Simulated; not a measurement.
# MoTe2: pressure 0.3 GPa

The parent structure is MoTe₂ (space group P6_3/mmc, No. 194; a = 3.434 Å, c = 13.329 Å; layered, stacked along the Cartesian z axis).

Perturbation: a hydrostatic pressure of 0.3 GPa.

Level of theory: PBEsol-D3(BJ), no spin-orbit coupling. Γ-centred 11×11×3 mesh, Fermi–Dirac width 0.05 eV.

The volume per atom falls by 0.11 Å³, from 22.69 Å³ to 22.58 Å³ and the lattice parameter a drops by 0.004 Å, from 3.434 Å to 3.430 Å. The c/a ratio drops by 0.0035, from 3.882 to 3.878 and the shortest interatomic distance is nearly the same (2.688 Å against 2.687 Å). The enthalpy H = E + PV relative to the base's energy is +0.04 eV/atom and the band gap drops by 0.025 eV (0.33 eV → 0.30 eV) (an upper bound: in the changed cell the valence band edge was found at a point of the k-mesh that is not a true maximum).

Cost of the whole job for the changed cell (relaxation, final SCF and bands): very roughly 60 core-seconds.

Spin-orbit coupling, missing from the scalar runs, can matter with Te. Load acts through the strain it causes; cell and atoms are relaxed under it. Whether these cells are dynamically stable was not tested.
